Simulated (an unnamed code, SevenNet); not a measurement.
For Be5Au (F-43m, No. 216), the machine-learned potential SevenNet-0 (trained on PBE and PBE+U data) gives:

```
Property                                Result
------------------------------  --------------
equilibrium lattice constant a         6.124 Å
enthalpy of formation           -0.088 eV/atom
```

### Question
What does HSE06 (unnamed code, PAW) give for the same quantities?

### Answer

- lattice constant a: 6.089 Å (decreases by 0.6 %)
- formation enthalpy: -0.097 eV/atom (moves by -0.009 eV/atom)

Changes are worked out from the printed values.

Unless a cell is named, each level is at its own relaxed cell (SevenNet-0 9.57, HSE06 9.41 Å³/atom).

Levels without +SOC leave out spin–orbit coupling, which shifts energies and cells of such heavy elements.

The unnamed code's density-functional and Hartree–Fock values are scalar-relativistic unless marked +SOC, with PAW data made under PBE.
